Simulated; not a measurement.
RbVF3, magnetic orders

Start from RbVF₃ in the cubic perovskite structure (space group Pm-3m, No. 221; a = 4.187 Å; ferromagnetic).

Each order is relaxed in cell and atoms; arrows give the starting signs on the magnetic atoms.

Calculations: unnamed code, PBEsol+U (U_eff on d states: V 3.25 eV), PAW, cutoff 420 eV, without spin-orbit coupling.

Problem. Only one of these has no band gap. Which?
(A) ↑↓ start, q = (1/2, 1/2, 1/2), 10 atoms
(B) non-magnetic
(C) ↑↓ start, q = (0, 1/2, 1/2), 10 atoms
(D) ↑↓ start, q = (0, 0, 1/2), 10 atoms

Solution. B, non-magnetic. Computed: ↑↓ start, q = (0, 0, 1/2), 10 atoms: 2.76 eV; ↑↓ start, q = (1/2, 1/2, 1/2), 10 atoms: 3.29 eV; ↑↓ start, q = (0, 1/2, 1/2), 10 atoms: 3.02 eV; non-magnetic: zero

Other magnetic orders, which the real material may have, were not ruled out. Whether these cells are dynamically stable was not tested. The non-magnetic run was held without spin polarisation and lies far above the magnetic ones in energy. Spin-polarised in the final run: ↑↓ start, q = (0, 0, 1/2), 10 atoms, base, ↑↓ start, q = (1/2, 1/2, 1/2), 10 atoms and ↑↓ start, q = (0, 1/2, 1/2), 10 atoms; the other runs are not. Many cubic perovskites are stable only at high temperature; tilts and polar distortions were not tested. The U values are a database's picks, fitted on other projectors than the ortho-atomic ones used here.
